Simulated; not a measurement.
**C: tensor shear ε_xy = +1.14 %**

The parent structure is C in the diamond structure (space group Fd-3m, No. 227; a = 3.5716 Å). Axes: x, y, z lie along the cube axes.

Modification: tensor shear ε_xy = +1.14 % (engineering shear γ = 0.0228); the atoms relax in the strained cell.

Level of theory: Kohn–Sham DFT with the PBE functional, run with PAW and 420 eV plane waves, scalar-relativistic without spin-orbit coupling. Settings: 16×16×16 k-points, 0.05 eV Fermi–Dirac smearing.

The space group becomes Imma (No. 74) (base: Fd-3m (No. 227)) and the shortest interatomic distance decreases by 1.1 pm to 153.6 pm. The energy goes up by 5.2 meV/atom and the pressure (mean of the normal stresses, compression positive) goes from zero to 0.25 GPa. The band gap decreases by 0.09 eV (4.13 eV → 4.04 eV) and the gap character amounts to indirect, Γ → Γ–X (75 % along). The smallest direct gap drops by 0.35 eV, from 5.58 eV to 5.23 eV and the valence-band top at Γ (three highest levels, from the VBM) becomes 0.00, -0.04, -0.06 eV (base: 0.00, 0.00, 0.00 eV). The valley order (the lowest conduction-band minima on the path, energy above the VBM, named in the base's zone) goes from a point along ⟨100⟩, about 1.2 Å⁻¹ from Γ 4.13 eV to a point along [001], about 1.3 Å⁻¹ from Γ 4.04 eV; a point along [100], about 1.2 Å⁻¹ from Γ 4.12 eV; Γ 5.23 eV and the stress (xx, yy, zz, yz, xz, xy; compression positive) amounts to (0.35, 0.35, 0.04, 0.00, 0.00, -12.72) GPa.

Final structure:

```
CELL_PARAMETERS angstrom
      0.02036     1.78579     1.78579
      1.78579     0.02036     1.78579
      1.80615     1.80615     0.00000
ATOMIC_POSITIONS crystal
  C  0.00024 0.00024 0.99976
  C  0.24976 0.24976 0.25024
```

Cost of the whole job for the changed cell (relaxation, final SCF and bands): about 14 core-seconds (a rough figure).

No phonon test of stability was made. Labels are those of the standard path for the cell's own space group.
